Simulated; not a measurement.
YSi (model structure, started from the NiAs type, P6₃/mmc, No. 194, 4 atoms in the cell): properties by level of theory

```
level (code)         lattice constant a (Å)  c axis length (Å)  enthalpy of formation (eV/atom)
-------------------  ----------------------  -----------------  -------------------------------
PBE                          3.838              7.864                           -0.367
PBEsol                       3.762              7.869                           -0.387
PBE-D3(BJ)                   3.764              7.865                           -0.388
```

The program's density-functional and Hartree–Fock values are scalar-relativistic unless marked +SOC, with PAW data made under PBE.

Static lattice: no zero-point or thermal effects.

A model structure was made by putting elements into a prototype or built by hand; it is no filed structure, need not be a known phase, and can be a saddle point held by its symmetry.

The program is a quantum-chemistry and plane-wave code.
